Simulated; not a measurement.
Consider a 54-atom cell of (Si,Ge) started in the diamond structure, site fractions Si 0.315, Ge 0.685, short-range order +0.06 among the nearest mixed sites of the first mixed sublattice (0 is random, a negative value favours unlike neighbours), space group P1 at the end. Its start:

```
CELL_PARAMETERS angstrom
      0.00003     8.50400     8.50412
      8.50404     0.00009     8.50406
      8.50429     8.50420    -0.00017
ATOMIC_POSITIONS crystal
  Ge 0.00073 0.99367 0.00176
  Ge 0.99455 0.99940 0.33734
  Ge 0.00356 0.99374 0.66816
  Ge 0.99992 0.33411 0.99870
  Ge 0.00149 0.33328 0.33476
  Ge 0.99700 0.33533 0.66594
  Ge 0.99944 0.67322 0.99721
  Si 0.99580 0.67040 0.33098
  Si 0.00285 0.66948 0.66669
  Ge 0.33641 0.99468 0.00123
  Si 0.33726 0.00140 0.33766
  Si 0.33693 0.00153 0.65717
  Ge 0.33675 0.33490 0.00157
  Si 0.33945 0.32872 0.33239
  Ge 0.33554 0.33521 0.66054
  Ge 0.33116 0.66511 0.00338
  Ge 0.33532 0.66343 0.33240
  Si 0.32712 0.67132 0.66700
  Ge 0.66751 0.99547 0.00365
  Si 0.66229 0.99745 0.34068
  Ge 0.66798 0.00077 0.66098
  Ge 0.66192 0.33526 0.99838
  Ge 0.66217 0.32920 0.33754
  Ge 0.66701 0.33609 0.66824
  Ge 0.66393 0.67061 0.00195
  Ge 0.66814 0.67221 0.33177
  Ge 0.66898 0.66608 0.66119
  Ge 0.08350 0.08074 0.08458
  Ge 0.08955 0.07972 0.41536
  Ge 0.08909 0.08114 0.74824
  Ge 0.08383 0.41973 0.08231
  Ge 0.08753 0.42153 0.41319
  Ge 0.08247 0.42249 0.74595
  Si 0.08209 0.74596 0.08958
  Ge 0.08086 0.74584 0.41888
  Si 0.08617 0.74581 0.74893
  Ge 0.41467 0.08127 0.08969
  Si 0.41912 0.08411 0.41522
  Ge 0.41470 0.08135 0.74763
  Si 0.41410 0.41651 0.09104
  Si 0.41513 0.41457 0.41191
  Ge 0.41421 0.42278 0.74806
  Si 0.41624 0.74676 0.08470
  Ge 0.41413 0.75308 0.41885
  Ge 0.41372 0.75279 0.74779
  Ge 0.74758 0.08170 0.09007
  Si 0.74608 0.08147 0.41342
  Ge 0.75051 0.08259 0.74982
  Ge 0.74675 0.41757 0.08441
  Ge 0.74808 0.41864 0.41599
  Si 0.74887 0.41872 0.75067
  Si 0.75181 0.74823 0.08413
  Si 0.75352 0.75519 0.41193
  Ge 0.75449 0.74761 0.74837
```

The mixing enthalpy is taken against the end members in the diamond type, relaxed in the same cell and mesh.

The numbers are results of PBE (plane waves to 420 eV, PAW), not measurements. Scalar-relativistic, without spin–orbit coupling; PBE gaps are too small against experiment. Its k-point mesh 2×2×2 shifted by 0.5, 0.5, 0.5, Fermi–Dirac width 0.01 eV.

```
end member  weight  volume per atom (Å³)  PBE gap (eV)
----------  ------  --------------------  ------------
Si           0.315                 20.46          0.58
Ge           0.685                 23.89          0.00
```

**Question.** Predict the alloy's volume, bond lengths, mixing enthalpy and gap.

**Answer.** 
```
Item                                                                                               Value
----------------------------------------------------------  --------------------------------------------
volume per atom                                                                                 22.64 Å³
Ge–Ge bonds (within 1.22 times the sum of covalent radii)   2.478 Å on average, from 2.456 to 2.516 (52)
Ge–Si bonds (within 1.22 times the sum of covalent radii)   2.432 Å on average, from 2.407 to 2.460 (44)
Si–Si bonds (within 1.22 times the sum of covalent radii)   2.398 Å on average, from 2.384 to 2.423 (12)
mixing enthalpy per site of the mixed sublattice                                                  16 meV
departure of the mean lattice parameter from Vegard's line                                        -0.2 %
PBE gap over the mesh and listed points off it                                                   0.36 eV
```
